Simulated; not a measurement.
The parent structure is PbS in the rock salt structure (space group Fm-3m, No. 225).

```
CELL_PARAMETERS angstrom
      0.00000     2.95134     2.95134
      2.95134     0.00000     2.95134
      2.95134     2.95134     0.00000
ATOMIC_POSITIONS crystal
  Pb 0.00000 0.00000 0.00000
  S  0.50000 0.50000 0.50000
```

Level of theory: PBEsol (plane waves to 420 eV, PAW, spin-orbit coupling left out).

Strains are applied to the cell and any free atomic positions relax.

One change was made to it. Results:

```tsv
quantity	base	after
valley order (the lowest conduction-band minima on the path, energy above the VBM, named in the base's zone)	L along ⟨111⟩ 0.19 eV; a point along ⟨110⟩, about 0.7 Å⁻¹ from Γ 1.14 eV	L along ⟨111⟩ 0.36 eV; a point along ⟨110⟩, about 0.6 Å⁻¹ from Γ 1.25 eV
width of the top valence band	3.58 eV	3.24 eV
```

Problem. Which of these changes matches the shifts?
A. isotropic strain +2.50 %
B. isotropic strain +1.50 %
C. isotropic strain +2.00 %

Solution. B, isotropic strain +1.50 %. The mean gap deformation potential ΔEg/Δln V is +3.6 eV. For comparison, the valley order in the other runs: isotropic strain +2.50 % gives L along ⟨111⟩ 0.45 eV; a point along ⟨110⟩, about 0.6 Å⁻¹ from Γ 1.32 eV; isotropic strain +2.00 % gives L along ⟨111⟩ 0.40 eV; a point along ⟨110⟩, about 0.6 Å⁻¹ from Γ 1.28 eV.

Spin-orbit coupling, missing from the scalar runs, can matter with Pb. Whether these cells are dynamically stable was not tested. The zero or small gap of PbS can change with the level of theory.

The program is a quantum-chemistry and plane-wave code.
